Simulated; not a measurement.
Given:

```
CELL_PARAMETERS angstrom
      0.09183     5.73955     5.73955
      5.73955     0.09183     5.73955
      5.83138     5.83138     0.00000
ATOMIC_POSITIONS crystal
  Bi 0.00000 0.00000 0.00000
  Ag 0.50000 0.50000 0.50000
  Cs 0.24889 0.24889 0.25111
  Cs 0.75111 0.75111 0.74889
  Br 0.25277 0.74723 0.25000
  Br 0.25277 0.74723 0.75000
  Br 0.74723 0.25277 0.75000
  Br 0.74723 0.25277 0.25000
  Br 0.25136 0.25136 0.74864
  Br 0.74864 0.74864 0.25136
```

No spin polarisation.

Computed with plane-wave PAW DFT at the PBE level (unnamed code 420 eV), no spin-orbit coupling. Settings: 5×5×5 k-points, 0.05 eV Fermi–Dirac smearing.

Task: What electron mass does the calculation give?

Result: 0.35 mₑ along k, 0.26 mₑ across (at L).

Task: Estimate the smallest direct gap.

Result: 2.27 eV.

Task: What pressure (mean of the normal stresses, compression positive) does the calculation give?

Result: 0.00 GPa.

Spin-orbit coupling, missing from the scalar runs, can matter with Bi. The cells carry an imposed strain or load. Masses are band curvatures over ±0.01 Å⁻¹ around the edge. Along k means along the line from Γ to the band edge. No phonon test of stability was made. The cell was made from Cs₂AgBiBr₆ (space group Fm-3m, No. 225) by this change: tensor shear ε_xy = +1.60 %.
